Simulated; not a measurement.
Results of BLYP (PAW) for AlB2-type AlB₂.

Settings: plane-wave cutoff 520 eV, 24×24×16 k mesh (along the axes of the cell as run), Fermi–Dirac smearing 0.05 eV, scalar-relativistic PAW data made under PBE.

Starting structure:

```xyz
3
Lattice="3.0100 0.0000 0.0000 -1.5050 2.6067 0.0000 0.0000 0.0000 3.2600" Properties=species:S:1:pos:R:3 pbc="T T T"
Al     0.0000     0.0000     0.0000
B      1.5050     0.8689     1.6300
B      0.0000     1.7378     1.6300
```

Problem. Into what structure does the relaxation of cell and atoms lead at this level, with the symmetry of the start kept?

Solution. The volume grows by 3.0 %; final space group P6/mmm.
```xyz
3
Lattice="3.0197 0.0000 0.0000 -1.5098 2.6151 0.0000 0.0000 0.0000 3.3378" Properties=species:S:1:pos:R:3 pbc="T T T"
Al     0.0000     0.0000     0.0000
B      1.5098     0.8717     1.6689
B      0.0000     1.7434     1.6689
```
